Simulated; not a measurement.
Troubleshooting the program: a failed run on Ge3N4 (P6_3/m, 14 atoms in the cell). The aim is a self-consistent single point with DFT, PBE, plane waves, PAW files.

Cell that was meant: a = 8.0211 Å, b = 8.0211 Å, c = 3.0721 Å, α = 90.00°, β = 90.00°, γ = 120.00°.

Part of the input:

Input:
```yaml
    - { symbol: N, position: [0.303090, 0.330370, 0.750000] }
    - { symbol: N, position: [0.027280, 0.696910, 0.750000] }
    - { symbol: N, position: [0.972720, 0.303090, 0.250000] }
basis:
  ecutwfc: 30
kpoints:
  mp_grid:
    grid: [3, 3, 6]
```

Output, abridged:

```
Error: inconsistent input (basis.ecutwfc, kpoints): the smallest per-k basis holds n_pw = 60 plane waves (k-point 7, counted from 0 among those solved) but the deck needs at least 63 band(s) per channel, and no run solves more bands than the smallest per-k basis has plane waves; raise basis.ecutwfc until the smallest per-k basis, which caps the automatic band count, holds at least 63 plane waves
```

Question: From the messages shown, name the fault and mend the input.

Answer: The fault is this: a cutoff meant in Ry typed as a bare number, read as eV; here the program stops on it instead of giving results. To fix it, convert the value to the unit that the key expects. The program stopped before any SCF iteration.

An input that runs soundly differs in these lines (not the only fix; some lines may just follow from the change or write a value another way):
```diff
-basis:
-  ecutwfc: 30
```

With that input, the run converged in 10 iterations: free energy E − TS (on the zero of these files) -28841.8271 eV; top of the valence band (on the code's own zero) 9.00 eV; gap on the k-point mesh 2.28 eV; pressure 8.18 GPa; largest force (vector length) 0.078 eV/Å (DFT, PBE, plane waves, PAW files).

On the sound input: the starting cell comes from a database of computed structures (which also holds hypothetical and non-ambient phases and stackings), without a prior relaxation at this level. Its lattice was rescaled by a random factor within 2.5 % of one. With a pressure of about 8 GPa the cell is away from its equilibrium volume at this level. The program's pressure includes its estimate of the finite-basis (Pulay) stress.
